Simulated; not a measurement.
A structure of (SrO)4/(BaO)16 rock salt (001) superlattice on BaO off equilibrium:

```
CELL_PARAMETERS angstrom
      3.94120     0.00000     0.00000
      0.00000     3.94120     0.00000
      0.00000     0.00000    54.35218
ATOMIC_POSITIONS crystal
  Sr 0.00000 0.00000 0.00000
  O  0.50000 0.50000 0.00000
  Sr 0.50000 0.50000 0.04490
  O  0.00000 0.00000 0.04490
  Sr 0.00000 0.00000 0.08981
  O  0.50000 0.50000 0.08981
  Sr 0.50000 0.50000 0.13471
  O  0.00000 0.00000 0.13471
  Ba 0.00000 0.00000 0.18280
  O  0.50000 0.50000 0.18280
  Ba 0.50000 0.50000 0.23407
  O  0.00000 0.00000 0.23407
  Ba 0.00000 0.00000 0.28535
  O  0.50000 0.50000 0.28535
  Ba 0.50000 0.50000 0.33662
  O  0.00000 0.00000 0.33662
  Ba 0.00000 0.00000 0.38790
  O  0.50000 0.50000 0.38790
  Ba 0.50000 0.50000 0.43917
  O  0.00000 0.00000 0.43917
  Ba 0.00000 0.00000 0.49044
  O  0.50000 0.50000 0.49044
  Ba 0.50000 0.50000 0.54172
  O  0.00000 0.00000 0.54172
  Ba 0.00000 0.00000 0.59299
  O  0.50000 0.50000 0.59299
  Ba 0.50000 0.50000 0.64427
  O  0.00000 0.00000 0.64427
  Ba 0.00000 0.00000 0.69554
  O  0.50000 0.50000 0.69554
  Ba 0.50000 0.50000 0.74681
  O  0.00000 0.00000 0.74681
  Ba 0.00000 0.00000 0.79809
  O  0.50000 0.50000 0.79809
  Ba 0.50000 0.50000 0.84936
  O  0.00000 0.00000 0.84936
  Ba 0.00000 0.00000 0.90064
  O  0.50000 0.50000 0.90064
  Ba 0.50000 0.50000 0.95191
  O  0.00000 0.00000 0.95191
```

Level of theory: PBE (plane waves to 420 eV, PAW). Scalar-relativistic, without spin–orbit coupling. Its k-point mesh 6×6×1, Fermi–Dirac width 0.01 eV.

Q: What forces act on the atoms (eV/Å, in the order given), and what is the pressure?

A: 
```
atom     Fx     Fy      Fz
----  -----  -----  ------
Sr1   0.000  0.000  -0.422
O2    0.000  0.000   0.134
Sr3   0.000  0.000  -0.035
O4    0.000  0.000  -0.107
Sr5   0.000  0.000   0.035
O6    0.000  0.000   0.107
Sr7   0.000  0.000   0.422
O8    0.000  0.000  -0.134
Ba9   0.000  0.000   0.367
O10   0.000  0.000  -0.267
Ba11  0.000  0.000   0.019
O12   0.000  0.000   0.069
Ba13  0.000  0.000  -0.001
O14   0.000  0.000  -0.011
Ba15  0.000  0.000   0.000
O16   0.000  0.000   0.002
Ba17  0.000  0.000   0.000
O18   0.000  0.000   0.000
Ba19  0.000  0.000   0.000
O20   0.000  0.000   0.000
Ba21  0.000  0.000   0.000
O22   0.000  0.000   0.000
Ba23  0.000  0.000   0.000
O24   0.000  0.000   0.000
Ba25  0.000  0.000   0.000
O26   0.000  0.000   0.000
Ba27  0.000  0.000   0.000
O28   0.000  0.000   0.000
Ba29  0.000  0.000   0.000
O30   0.000  0.000   0.000
Ba31  0.000  0.000   0.000
O32   0.000  0.000   0.000
Ba33  0.000  0.000   0.000
O34   0.000  0.000  -0.002
Ba35  0.000  0.000   0.001
O36   0.000  0.000   0.011
Ba37  0.000  0.000  -0.019
O38   0.000  0.000  -0.069
Ba39  0.000  0.000  -0.367
O40   0.000  0.000   0.267
```

Pressure: -0.51 GPa.
